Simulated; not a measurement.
(Zn,Cd)Se: Cd9Zn7Se16

A 32-atom cell of (Zn,Cd)Se started in the zinc blende structure, site fractions Zn 0.438, Cd 0.562, short-range order -0.06 among the nearest mixed sites (0 is random, a negative value favours unlike neighbours), space group P1 at the end.

The mixing enthalpy is taken against the end members in the zinc blende type (which need not be the stable form of CdSe), relaxed in the same cell and mesh.

Computed with PBE (plane waves to 420 eV, PAW). Scalar-relativistic, without spin–orbit coupling; PBE gaps are too small against experiment. Its k-point mesh 3×3×3, Fermi–Dirac width 0.01 eV.

| Item | Value |
|---|---|
| volume per atom | 26.85 Å³ |
| Cd–Se bonds (within 1.22 times the sum of covalent radii) | 2.669 Å on average, from 2.658 to 2.687 (36) |
| Se–Zn bonds (within 1.22 times the sum of covalent radii) | 2.503 Å on average, from 2.481 to 2.538 (28) |
| mixing enthalpy per site of the mixed sublattice | 22 meV |
| departure of the mean lattice parameter from Vegard's line | under 0.15 %, inside the noise of the relaxations |
| PBE gap over the mesh and listed points off it | 0.69 eV |
| gap bowing from this cell (PBE) | 0.4 eV |

```
CELL_PARAMETERS angstrom
     -5.98014     5.98221     5.97267
      5.98530    -6.00113     5.99674
      5.98677     6.00776    -5.99159
ATOMIC_POSITIONS crystal
  Zn 0.99830 0.24060 0.75350
  Cd 0.99762 0.50208 0.50158
  Cd 0.99689 0.74967 0.25211
  Zn 0.25114 0.00160 0.75559
  Zn 0.99876 0.00117 0.99066
  Cd 0.24997 0.25163 0.49940
  Cd 0.25085 0.49468 0.24932
  Zn 0.50830 0.76010 0.75247
  Cd 0.24990 0.75353 0.99454
  Cd 0.50653 0.00278 0.50817
  Zn 0.49702 0.24910 0.24183
  Cd 0.74882 0.49997 0.74615
  Cd 0.49814 0.49238 0.00000
  Zn 0.75381 0.75362 0.50833
  Cd 0.75059 0.00269 0.24672
  Zn 0.74676 0.24105 0.99589
  Se 0.23581 0.48837 0.98643
  Se 0.26471 0.76356 0.74610
  Se 0.25202 0.00183 0.51709
  Se 0.50112 0.23460 0.99700
  Se 0.24719 0.23230 0.23383
  Se 0.50041 0.51780 0.75320
  Se 0.51196 0.74840 0.51028
  Se 0.75526 0.00131 0.98934
  Se 0.50042 0.01512 0.25355
  Se 0.76552 0.25426 0.76652
  Se 0.73293 0.49839 0.48351
  Se 0.99843 0.76538 0.00024
  Se 0.74473 0.75078 0.26511
  Se 0.00245 0.99701 0.74924
  Se 0.99874 0.25127 0.51717
  Se 0.98488 0.48297 0.23515
```
